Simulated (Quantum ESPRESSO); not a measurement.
Quantum ESPRESSO run on NbIr (P4/mmm, 2 atoms in the cell): self-consistent single point

Method: LDA (PW92), PseudoDojo standard norm-conserving (LDA) pseudopotentials (plane waves; Quantum ESPRESSO 7.5).

Input:

```fortran
&CONTROL
   calculation = 'scf',
   prefix = 'run',
   outdir = './out',
   pseudo_dir = './',
   tprnfor = .true.,
   tstress = .true.,
/
&SYSTEM
   ibrav = 6,
   celldm(1) = 5.439066424,
   celldm(3) = 1.34601821258,
   nat = 2,
   ntyp = 2,
   ecutwfc = 85,
   occupations = 'smearing',
   smearing = 'fd',
   degauss = 0.0073499,
/
&ELECTRONS
   conv_thr = 1.0d-9,
   mixing_beta = 0.4,
/
ATOMIC_SPECIES
Nb    92.9064  Nb.upf
Ir   192.2170  Ir.upf
ATOMIC_POSITIONS {bohr}
Nb    2.719533212    2.719533212    3.660541233
Ir    0.000000000    0.000000000    0.000000000
K_POINTS {automatic}
9 9 7  0 0 0
```

Log, with long lists cut:

```
     G-vector sticks info
     --------------------
     sticks:   dense  smooth     PW     G-vecs:    dense   smooth      PW
     Sum         793     793    241                22939    22939    3727

     bravais-lattice index     =            6
     lattice parameter (alat)  =       5.4391  a.u.
     unit-cell volume          =     216.5828 (a.u.)^3
     number of atoms/cell      =            2
     number of atomic types    =            2
     number of electrons       =        30.00
     number of Kohn-Sham states=           19
     kinetic-energy cutoff     =      85.0000  Ry
     charge density cutoff     =     340.0000  Ry
     scf convergence threshold =      1.0E-09
     mixing beta               =       0.4000
     number of iterations used =            8  plain     mixing
     Exchange-correlation= SLA  PW   NOGX NOGC
                           (   1   4   0   0   0   0   0)

     crystal axes: (cart. coord. in units of alat)
               a(1) = (   1.000000   0.000000   0.000000 )
               a(2) = (   0.000000   1.000000   0.000000 )
               a(3) = (   0.000000   0.000000   1.346018 )

     reciprocal axes: (cart. coord. in units 2 pi/alat)
               b(1) = (  1.000000  0.000000  0.000000 )
               b(2) = (  0.000000  1.000000  0.000000 )
               b(3) = (  0.000000  0.000000  0.742932 )

     ./Nb.upf
     Pseudo is Norm-conserving + core correction, Zval = 13.0
     Using radial grid of 1640 points,  6 beta functions with:

     ./Ir.upf
     Pseudo is Norm-conserving + core correction, Zval = 17.0
     Using radial grid of 1296 points,  8 beta functions with:

     atomic species   valence    mass     pseudopotential
     Nb               13.00    92.90640     Nb( 1.00)
     Ir               17.00   192.21700     Ir( 1.00)

     16 Sym. Ops., with inversion, found

   Cartesian axes

     site n.     atom                  positions (alat units)
         1        Nb     tau(   1) = (   0.5000000   0.5000000   0.6730091  )
         2        Ir     tau(   2) = (   0.0000000   0.0000000   0.0000000  )

     number of k points=    60  Fermi-Dirac smearing, width (Ry)=  0.0073
                       cart. coord. in units 2pi/alat
        k(    1) = (   0.0000000   0.0000000   0.0000000), wk =   0.0035273
        k(    2) = (   0.0000000   0.0000000   0.1061331), wk =   0.0070547
        k(    3) = (   0.0000000   0.0000000   0.2122663), wk =   0.0070547
   [... 57 lines left out ...]

     Dense  grid:    22939 G-vectors     FFT dimensions: (  32,  32,  45)

     Initial potential from superposition of free atoms

     starting charge      29.9980, renormalised to      30.0000

     Self-consistent Calculation

     iteration #  1     ecut=    85.00 Ry     beta= 0.40
     Davidson diagonalization with overlap
     ethr =  1.00E-02,  avg # of iterations =  2.5

     total energy              =    -354.54685067 Ry
     estimated scf accuracy    <       0.42247926 Ry

     iteration #  2     ecut=    85.00 Ry     beta= 0.40
     Davidson diagonalization with overlap
     ethr =  1.41E-03,  avg # of iterations =  2.5

     total energy              =    -354.54123120 Ry
     estimated scf accuracy    <       1.15787524 Ry

     iteration #  3     ecut=    85.00 Ry     beta= 0.40
     Davidson diagonalization with overlap
     ethr =  1.41E-03,  avg # of iterations =  2.0

     total energy              =    -354.68712578 Ry
     estimated scf accuracy    <       0.02606782 Ry

   [... 6 blocks of this kind left out ...]

     iteration # 10     ecut=    85.00 Ry     beta= 0.40
     Davidson diagonalization with overlap
     ethr =  3.02E-10,  avg # of iterations =  2.1

     total energy              =    -354.69199875 Ry
     estimated scf accuracy    <          2.7E-09 Ry

     iteration # 11     ecut=    85.00 Ry     beta= 0.40
     Davidson diagonalization with overlap
     ethr =  9.01E-12,  avg # of iterations =  2.3

     End of self-consistent calculation

          k = 0.0000 0.0000 0.0000 (  2837 PWs)   bands (ev):

   -71.1115 -33.6723 -27.8573 -27.7147 -27.7147  -9.8150  -9.3191  -9.3191
    12.6890  15.3319  15.7203  18.8450  18.8450  20.1916  20.7407  22.5543
    24.8932  25.3471  25.4269

          k = 0.0000 0.0000 0.1061 (  2873 PWs)   bands (ev):

   -71.1115 -33.6736 -27.8548 -27.7145 -27.7145  -9.8336  -9.3205  -9.3205
    12.9793  15.5100  15.8344  18.9702  18.9702  19.9363  20.7825  22.1476
    24.1154  24.8600  24.8600

   [... 58 blocks of this kind left out ...]

     the Fermi energy is    21.0648 ev

!    total energy              =    -354.69199875 Ry
     estimated scf accuracy    <          6.5E-11 Ry
     smearing contrib. (-TS)   =      -0.00447573 Ry
     internal energy E=F+TS    =    -354.68752302 Ry

     The total energy is F=E-TS. E is the sum of the following terms:
     one-electron contribution =     -59.31203278 Ry
     hartree contribution      =      48.40200977 Ry
     xc contribution           =     -68.63009199 Ry
     ewald contribution        =    -275.14740803 Ry

     convergence has been achieved in  11 iterations

     Forces acting on atoms (cartesian axes, Ry/au):

     atom    1 type  1   force =     0.00000000    0.00000000    0.00000000
     atom    2 type  2   force =     0.00000000    0.00000000    0.00000000

     Total force =     0.000000     Total SCF correction =     0.000000

          total   stress  (Ry/bohr**3)                   (kbar)     P=     -127.32
  -0.00092365   0.00000000   0.00000000         -135.87        0.00        0.00
   0.00000000  -0.00092365   0.00000000            0.00     -135.87        0.00
   0.00000000   0.00000000  -0.00074911            0.00        0.00     -110.20

   JOB DONE.
```

The run converged in 11 iterations.

The starting cell comes from a database of computed structures (which also holds hypothetical and non-ambient phases and stackings), without a prior relaxation at this level. Spin polarisation is off. With a pressure of about -13 GPa the cell is away from its equilibrium volume at this level.
